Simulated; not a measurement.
Carrier properties of TlBr under load (space group P4/mmm)

Here is the system:

```
CELL_PARAMETERS angstrom
      3.91221     0.00000     0.00000
      0.00000     3.91221     0.00000
      0.00000     0.00000     4.22308
ATOMIC_POSITIONS crystal
  Tl 0.00000 0.00000 0.00000
  Br 0.50000 0.50000 0.50000
```

Method: r2SCAN+D4 with spin-orbit coupling, rigid bands (plane waves, PAW). Condition of this run: uniaxial stress zz = -2 GPa (compression positive) (the target of the relaxation). Geometry: cell and atoms relaxed with r2SCAN+d4, then loaded as said.

```yaml
band_gap: 1.53 eV
electron conductivity mass (300 K, dilute): 0.31 (x), 0.31 (y), 0.37 (z) mₑ
hole conductivity mass (300 K, dilute): 0.55 (x), 0.55 (y), 0.37 (z) mₑ
effective density of states N_c (300 K): 4.7e18 cm⁻³
effective density of states N_v (300 K): 8.0e18 cm⁻³
density_of_states_mass_electrons: 0.33 mₑ
density_of_states_mass_holes: 0.47 mₑ
Seebeck coefficient, n-type 1e19 cm⁻³, 300 K: -164 μV/K
best n-type power factor at 300 K for τ = 10 fs (best axis; densities from 1e16 to 1e21 cm⁻³ tried, whether or not they can be reached): 3.6 μW/(cm·K²) at 3e20 cm⁻³
Seebeck coefficient, p-type 1e19 cm⁻³, 300 K: 202 μV/K
```

Rigid bands; masses and Seebeck coefficients take one relaxation time τ for all states and one kind of carrier; polarons and phonon drag are left out. Geometry: cell and atoms relaxed with r2SCAN+D4.
